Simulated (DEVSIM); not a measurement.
Structure: Ru/ZrO2/p-Si capacitor, at 400 K.

```csv
layer (left to right),material,thickness (nm),Na (cm⁻³)
1,ZrO2,13.0,-
2,Si,6400,8.1e15
```

Metal gate on the left, work function 4.7 eV. Fixed charge at the semiconductor interface 0 cm⁻² (in units of +e); no interface traps.

This is a model device: material constants are rounded textbook-type values typed into the input, and sizes, dopings and lifetimes were drawn at random. Values at 300 K; Nc and Nv go as T^1.5, mobilities as T to minus their exponent, the gap by Varshni's rule with the affinity fixed.

| parameter | ZrO2 | Si |
|---|---|---|
| gap (eV) | 5.7 | 1.124 |
| affinity (eV) | 2.6 | 4.05 |
| permittivity | 25 | 11.7 |
| Nc (cm⁻³) | - | 2.86e19 |
| Nv (cm⁻³) | - | 3.1e19 |
| Varshni α (eV/K) | - | 0.000473 |
| Varshni β (K) | - | 636 |

Model (solved in DEVSIM): 1D Poisson equation in equilibrium, Boltzmann statistics, complete ionisation; no quantum confinement or tunnelling. Metal contacts follow the ideal Schottky-Mott rule: no Fermi-level pinning, no interface dipoles.

The interface trap density was swept, all else fixed.

```
interface trap density (cm^-2 eV^-1)  minimum of the low-frequency capacitance (μF/cm²)  threshold voltage (band bending 2φF) (V)
------------------------------------  -------------------------------------------------  ----------------------------------------
0                                                                                0.0450                                      0.38
1e10                                                                             0.0465                                      0.38
1e11                                                                         (withheld)                                      0.38
3e11                                                                             0.0887                                      0.39
1e12                                                                              0.183                                      0.42
2e12                                                                              0.301                                      0.46
```

Fill in the missing entries.


- 1e11, minimum of the low-frequency capacitance (μF/cm²): 0.0598
